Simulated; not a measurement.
## CsPbCl3 under a change: Pb on a Cs site (antisite), symmetric start

The reference is a 10-atom supercell of CsPbCl₃ in the cubic perovskite structure (space group Pm-3m, No. 221; a = 5.619 Å) at its relaxed geometry.

Modification: one Cs atom is replaced by Pb, atoms relaxed at fixed cell.

All numbers come from PBEsol (plane waves to 420 eV, PAW, scalar-relativistic without spin-orbit coupling). k-mesh 4×4×4 (Γ-centred); smearing 0.01 eV (Fermi–Dirac).

| quantity | base | changed | shift |
|---|---|---|---|
| pressure | 0.0 GPa | -0.7 GPa | -0.7 GPa |
| energy gained by relaxation | – | 0.00 eV | – |
| largest displacement of a host atom from its site in the perfect cell | – | 0.00 Å | – |
| mean distance from the defect site to its nearest host atoms | 3.97 Å | 3.97 Å | 0.00 Å |

Final structure:

```xyz
10
Lattice="5.6188 -5.6188 0.0000 0.0000 5.6188 -5.6188 0.0000 5.6188 5.6188" Properties=species:S:1:pos:R:3 pbc="T T T"
Pb     0.0000     0.0000     0.0000
Cs     0.0000     5.6188     0.0000
Pb     2.8094     2.8094     2.8094
Pb     2.8094     2.8094    -2.8094
Cl     0.0000     2.8094     2.8094
Cl     0.0000     2.8094    -2.8094
Cl     2.8094     2.8094     0.0000
Cl     2.8094    -2.8094     0.0000
Cl     2.8094     0.0000     2.8094
Cl     2.8094     0.0000    -2.8094
```

Cost of the whole job for the changed cell (relaxation, final SCF and bands): around 70 core-seconds (rough).

The magnetic state is the one reached from the starting moments; the real material's order can differ, and small cells can't hold many antiferromagnetic ones. The cell is small, so the values are those of an ordered compound at a high defect concentration; dilute-limit values will differ. A case with no gap was solved on a k-mesh chosen for an insulator, which is coarse for it. The defect started on the symmetric site and kept its symmetry (Fm-3m), which fixes every atom in this cell: the zero displacement and relaxation energy follow from symmetry and don't show that the lattice resists distortion. The structure may be a saddle, and a start with broken symmetry could relax to a lower energy. Many cubic perovskites are stable only at high temperature; tilts and polar distortions were not tested. The defect cell is spin-polarised and ends with 1.0 μB. This is not the structure that CsPbCl3 has at room temperature and ambient pressure.

The program is a code for electronic structure.
